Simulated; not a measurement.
This concerns the surface energy of the Si(111) slab, the mean of its two faces. Reaction: 4 Si (diamond) → cell A.

Cell A: a slab of Si (diamond, Fd-3m) cut along (111), 4 atoms, hexagonal cell of 3.87 Å (13.0 Å²), symmetry P-3m1, 3.9 Å thick under 16 Å of vacuum, in-plane vectors held at the crystal's; planes from bottom to top: Si × 4; all atoms within 0.5 Å of the crystal's sites, so no reconstruction, which faces of such crystals often take at lower energy; run without spin at both levels, though the half-filled dangling bonds of this face could carry moments that lower the energy, k-point mesh 9×9×1.
```
Si
1.0
    3.86787     0.00000     0.00000
   -1.93393     3.34967     0.00000
    0.00000     0.00000    19.92814
Si
4
Direct
  0.00000   0.00000   0.40340
  0.33333   0.66667   0.43658
  0.33333   0.66667   0.56342
  0.66667   0.33333   0.59660
```

Reference: Si (diamond, Fd-3m), 2 atoms in the cell, a perfect crystal on lattice vectors that match the other cells', k-point mesh 9×9×9 on the run's own vectors.

Plane-wave PAW calculations with the program, its default PAW set, cutoff 420 eV. The structures are at rest with PBE, within the held lattices; other levels are single points on them. HSE06 runs on coarser k-point meshes, mended by the PBE difference between the two meshes. Neutral cells; Fermi-Dirac smearing of at most 0.05 eV in the solids, energies taken to zero width. The lattices are those relaxed with PBE, so at other levels the solids can be strained, which adds to the spread. A dispersion term (D3(BJ), or D4 for r2SCAN) was computed beside these levels and is taken off wherever the name lacks it. Static lattices, no vibrational contributions. The slab is only two double layers thick, so its two faces interact: the values are those of this thin film, not the converged surface energy of a thick crystal. The state moves with the level: A is free of partly filled levels with HSE06 but metallic or partly filled with PBE.

Question: What is the computed value (HSE06)?

Answer: 1.49 J/m², for 4 Si (diamond) → cell A.

Question: What do the other levels give, and how wide is the spread?

Answer: 
```csv
Functional,value (J/m²),less HSE06
PBE,1.26,-0.23
```

The levels span 0.23 J/m², from PBE (1.26) to HSE06 (1.49).
